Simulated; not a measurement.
**A constructed model of the (111) surface of fcc Rh, a layer of Nb in place of the second plane (bottom of the slab: a bare face, its two planes held)**

Level of theory: PBE (plane waves to 420 eV, PAW).

Slab: 6 atoms, 11.3 Å thick at the start with caps and adatoms (thin: gaps and levels are the slab's own); k 16x16x1, smearing 0.1 eV, dipole-corrected; 2 atoms held, the rest relaxed; held to the start's symmetry, so lower structures may exist; no spin, no spin-orbit, no U. In PBE it is, or lies within 0.01 eV a 1x1 cell of, the lowest of the 2 structures of its composition computed so far; larger cells were not tried.

| Property | Value |
|---|---|
| work function of the top face | 4.68 eV |
| energy released by relaxation | 0.078 eV |
| cost | about 2.1 core-minutes (a rough figure) |
